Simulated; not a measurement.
Consider Ge-vacancy pair (Ge on one host Al site, one Al site vacant) in zinc-blende AlP, charge state -2. The step: one Al atom jumps into the vacancy from a nearby Al site (Ge-vacancy distance between ideal sites 3.90 Å throughout); the atom moves 3.67 Å along (-0.47, 0.00, 0.47) of the unit cell; the moving atom starts with neighbours P at 2.32, 2 P at 2.41, P at 2.45 Å and ends with P at 2.32, 2 P at 2.41, P at 2.45 Å. A PBE band (plane-wave PAW, a 2×2×2 k-point mesh shifted by half a step, 64 host sites, 27 SCF runs with any check of the saddle's order, static, no finite-size correction) gives a forward barrier of 1.62 eV. The saddle point's order was not checked. The charge state is imposed; whether it is stable for some Fermi level was not computed. Forms of the defect that were not tried may lie lower.

Single points at the band's start and saddle point can refine it. Rough cost of one point, in units of the band's mean SCF on the same machine:

| Level | Cost of one point |
|---|---|
| PBE, a 3×3×3 k-point mesh shifted by half a step | about 4 |
| r2SCAN at 500 eV, a 2×2×2 k-point mesh shifted by half a step | about 2 |

Q: Which of these move the barrier by more than 0.1 eV, and how far does each move it?

A: PBE, a 3×3×3 k-point mesh shifted by half a step: 0.00 eV; r2SCAN at 500 eV, a 2×2×2 k-point mesh shifted by half a step: +0.15 eV. Each functional is compared with PBE at the same k-points.

The program is a code for electronic structure.
